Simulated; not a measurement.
A structure of In-slab on MoSe2 (a run towards one local minimum of the spacing) (MoSe2 trigonal-prismatic (1H); the planes next to the gap being Se below and In above; layers strained to one cell) off equilibrium:

```
CELL_PARAMETERS angstrom
      3.28228     0.00000     0.00000
     -1.64114     2.84254     0.00000
      0.00000     0.00000    32.38100
ATOMIC_POSITIONS crystal
  Se 0.66667 0.33333 0.27794
  Mo 0.33333 0.66667 0.32951
  Se 0.66667 0.33333 0.38109
  In 0.00000 0.00000 0.47065
  In 0.66667 0.33333 0.55445
  In 0.33333 0.66667 0.63825
  In 0.00000 0.00000 0.72205
```

Level of theory: PBE (plane waves to 420 eV, PAW). No spin–orbit coupling; the runs are not spin-polarised. Its k-point mesh 15×15×1, Fermi–Dirac width 0.05 eV. A dipole correction is on.

**Question.** What forces act on the atoms (eV/Å, in the order given)?

**Answer.** 
| atom | Fx | Fy | Fz |
|---|---|---|---|
| Se1 | 0.000 | 0.000 | -0.237 |
| Mo2 | 0.000 | 0.000 | -0.160 |
| Se3 | 0.000 | 0.000 | 0.215 |
| In4 | 0.000 | 0.000 | 0.027 |
| In5 | 0.000 | 0.000 | 0.161 |
| In6 | 0.000 | 0.000 | -0.114 |
| In7 | 0.000 | 0.000 | 0.107 |
